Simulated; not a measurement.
Consider the following.

```yaml
crystal:
  lattice:
    - [3.95348, 0.00000, 0.00000]
    - [0.00000, 3.95348, 0.00000]
    - [0.00000, 0.00000, 3.95348]
  atoms:
    - { symbol: Ba, position: [0.00000, 0.00000, 0.00000] }
    - { symbol: Li, position: [0.50000, 0.50000, 0.50000] }
    - { symbol: F, position: [0.00000, 0.50000, 0.50000] }
    - { symbol: F, position: [0.50000, 0.00000, 0.50000] }
    - { symbol: F, position: [0.50000, 0.50000, 0.00000] }
```

No spin polarisation.

Method: DFT with PBEsol, PAW potentials and a 420 eV plane-wave cutoff, without spin-orbit coupling. Γ-centred 8×8×8 mesh, Fermi–Dirac width 0.05 eV.

Predict the hole mass (degenerate bands, along [100]).

0.93, 2.9, 2.9 mₑ (at Γ).

Estimate the band gap.

6.62 eV.

What gap character does the calculation give?

Direct at Γ.

Load acts through the strain it causes; cell and atoms are relaxed under it. Effective masses come from finite differences of ±0.01 Å⁻¹. No phonon test of stability was made. The cell was made from BaLiF3 in the cubic perovskite structure (space group Pm-3m, No. 221; a cell from a computed database, its experimental status unchecked) by this change: pressure 0.3 GPa. Many cubic perovskites are stable only at high temperature; tilts and polar distortions were not tested.
